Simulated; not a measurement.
Cu3N: strain along the normal

Cu3N (anti-ReO3 type, Pm-3m, 13.341 Å³/atom and stress up to 0.01 GPa in the relaxed cell) under an equal strain ε in the (111) plane with the normal axis free, as in a coherent film. PBEsol in a plane-wave DFT program (PAW, default set), 420 eV, 12×12×12 Γ-centred mesh, Fermi-Dirac smearing 0.05 eV; ions are relaxed, or left where forces stay under 0.02 eV/Å, within the symmetry of each cell.

Here s stands for strain and y for normal strain.

| strain (%) | normal strain (%) |
|---|---|
| -1.00 | 1.51 |
| -0.50 | 0.76 |
| 0.00 | 0.00 |
| 0.50 | -0.75 |
| 1.00 | -1.51 |
| 2.50 | ? |

**Question.** Using a straight line, estimate the missing y at s = 2.50 from the other rows, showing the fit.

**Answer.** Means: s 0, y 0.002. About the means, the sum of products is -3.7750 and the sum of squares of s is 2.5000; the slope is their ratio. Least squares gives y = 0.002 - 1.5100·s. Residuals (row less fit): -0.002, 0.003, -0.002, 0.003, -0.002; standard error 0.003 (degrees of freedom: 3). The slope, -1.510 ± 0.002, is the elastic response of the normal axis. At the withheld row, y = 0.002 - 1.5100 × 2.5 = -3.773%. The calculation gives -3.74%, 0.033% above the prediction (0.6 % of the range of y in the table). The row lies outside the fitted rows, so this is an extrapolation. The scatter of the fitted rows lies at the last printed digit.

A polynomial of degree 2 through the 10 other runs of the series gives -3.74 there, so most of the miss is curvature that the fit leaves out. This level leaves no gap over 0.05 eV at strain -1.00, -0.50, 0.00, 0.50, 1.00, 2.50 %. The start is a measured cell from the literature; how it stands against other phases or cation orders wasn't checked. Rows are the converged runs of the series near zero and its far end; series whose fitted rows scatter by over a few per cent of the range, as at a crossing or softening among them, aren't shown in this form, nor equations of state whose B0' disagrees with the runs' pressures. Most that stay on the fit to the last digits aren't either.
